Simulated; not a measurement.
fcc Al (1 1 1) on zinc-blende InAs (1 1 0) (film strained to the substrate, started from cuts of the bulks and a machine-learned relaxation; slabs As18In18 and Al44, both on their formulas)

A periodic stack without vacuum, fcc Al (1 1 1) on zinc-blende InAs (1 1 0) (film strained to the substrate, started from cuts of the bulks and a machine-learned relaxation; slabs As18In18 and Al44, both on their formulas): substrate slab As18In18, film Al44, surface cells [[1, -1], [0, 3]] and [[1, -3], [3, 2]], film strained by -1.1 and +5.5 %, outermost planes AsIn/AsIn and Al/Al as cut.

The start was prepared with a machine-learned potential, and the result is one local minimum, with the in-plane cell held and forces under 0.04 eV/Å; the film can end far from its bulk form.

All values below come from PBE (plane waves to 420 eV, PAW). Spin–orbit coupling is left out; the runs are not spin-polarised; PBE gaps are too small against experiment. Its k-point mesh 4×3×1, Fermi–Dirac width 0.05 eV.

The interface area is 81.2 Å², the period comes out as 22.75 Å and the heights between the nearest atoms of the two slabs at the two interfaces comes out as 1.55 and 1.90 Å. The Al–As contacts across the interfaces within 1.22 times the sum of covalent radii comes out as 12, mean 2.63 Å and the Al–In contacts across the interfaces within 1.22 times the sum of covalent radii comes out as 12, mean 2.98 Å.

```
Al22In9As9
1.0
    7.57589    -0.00005    -0.00188
   -7.57585    10.71368    -0.07685
    2.30938    -4.33470    22.77857
As In Al
18 18 44
Direct
  0.24300   0.51527   0.03515
  0.31556   0.85891   0.05281
  0.29617   0.19694   0.04759
  0.81620   0.57629   0.15315
  0.83719   0.91203   0.15406
  0.81694   0.23948   0.15131
  0.33366   0.28346   0.24588
  0.32687   0.61196   0.24320
  0.34017   0.94904   0.24774
  0.84100   0.32408   0.34438
  0.84625   0.65894   0.34703
  0.85071   0.98749   0.34280
  0.36852   0.03272   0.44156
  0.34024   0.35881   0.43572
  0.34880   0.69731   0.43985
  0.88820   0.06733   0.53592
  0.85755   0.43392   0.53948
  0.56961   0.62061   0.56697
  0.07545   0.16068   0.14948
  0.05992   0.48701   0.14683
  0.08283   0.82508   0.15112
  0.56383   0.46328   0.05417
  0.60695   0.79683   0.05339
  0.56830   0.11836   0.05323
  0.10621   0.90875   0.34478
  0.08328   0.23430   0.33941
  0.09734   0.57377   0.34185
  0.58043   0.19932   0.24868
  0.58252   0.53511   0.25057
  0.58496   0.86320   0.24798
  0.06602   0.69062   0.52582
  0.08390   0.93547   0.52667
  0.08481   0.32068   0.52851
  0.61363   0.94535   0.43899
  0.59766   0.28204   0.44095
  0.59328   0.61146   0.44265
  0.83689   0.68022   0.64501
  0.55092   0.78154   0.64183
  0.27843   0.85870   0.64137
  0.00813   0.95035   0.64697
  0.72167   0.03569   0.63605
  0.45955   0.13033   0.64106
  0.19249   0.21753   0.63851
  0.91307   0.31382   0.64680
  0.63865   0.39105   0.63507
  0.35662   0.47261   0.64042
  0.10625   0.58975   0.64035
  0.90191   0.47921   0.74077
  0.62862   0.56309   0.73998
  0.35932   0.65446   0.73951
  0.08958   0.74885   0.74367
  0.80459   0.83647   0.74238
  0.53913   0.93536   0.74567
  0.26780   0.02503   0.74363
  0.99156   0.11509   0.74140
  0.71886   0.19811   0.74289
  0.44808   0.29432   0.74364
  0.17277   0.38287   0.74464
  0.98070   0.28298   0.84610
  0.70960   0.37198   0.84232
  0.43345   0.46076   0.84410
  0.16117   0.55122   0.84267
  0.89023   0.64499   0.84300
  0.61881   0.73270   0.84149
  0.33932   0.81781   0.84268
  0.06713   0.91606   0.84170
  0.79970   0.01070   0.84321
  0.52569   0.09655   0.84448
  0.24826   0.18446   0.84350
  0.05449   0.07957   0.95154
  0.78118   0.16768   0.94575
  0.51546   0.26343   0.94157
  0.23129   0.34593   0.94491
  0.95853   0.44581   0.94953
  0.70046   0.53735   0.94355
  0.42166   0.62422   0.93938
  0.14722   0.71885   0.95107
  0.86798   0.80642   0.94729
  0.60820   0.89598   0.93991
  0.31161   0.97516   0.93849
```
